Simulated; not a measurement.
Start from Se (space group P3_121, No. 152; a = 4.535 Å, c = 5.041 Å; made of chains). Axes: x lies along a and z along c of the hexagonal cell.

(Cell as relaxed with PBE.)

Levels (PAW): PBE (420 eV, no spin-orbit coupling); r2SCAN (500 eV, spin-orbit coupling left out).

Each level relaxes its own structure.

```csv
base,PBE,r2SCAN
volume per atom,29.92 Å³,29.25 Å³
lattice parameter a,4.535 Å,4.506 Å
band gap,1.04 eV,1.33 eV
```

One thing is altered: tensor shear ε_yz = −0.76 % (engineering shear γ = -0.0152); the atoms relax in the strained cell.

| quantity | PBE | r2SCAN |
|---|---|---|
| stress (xx, yy, zz, yz, xz, xy; compression positive) | (0.04, -0.04, 0.00, 0.17, 0.00, 0.00) GPa | ___ |
| band gap | 1.02 eV | ___ |
| smallest direct gap | 1.25 eV | ___ |
| shift of the gap caused by the change | -0.02 eV | ___ |

**Question.** Given the PBE results, estimate those of r2SCAN.

**Answer.** 
- stress (xx, yy, zz, yz, xz, xy; compression positive), r2SCAN: (0.08, -0.06, 0.01, 0.21, 0.00, 0.00) GPa
- band gap, r2SCAN: 1.31 eV
- smallest direct gap, r2SCAN: 1.56 eV
- shift of the gap caused by the change, r2SCAN: -0.02 eV

PBE's band gap lies 0.282 eV below r2SCAN's; PBE's smallest direct gap lies 0.31 eV below r2SCAN's; the two agree on the shift of the gap caused by the change. Neither level is exact; r2SCAN is the comparison here, not a measurement.

Whether these cells are dynamically stable was not tested. No dispersion term is included, though the crystal is made of layers, chains or molecules, so its spacings can come out too wide.
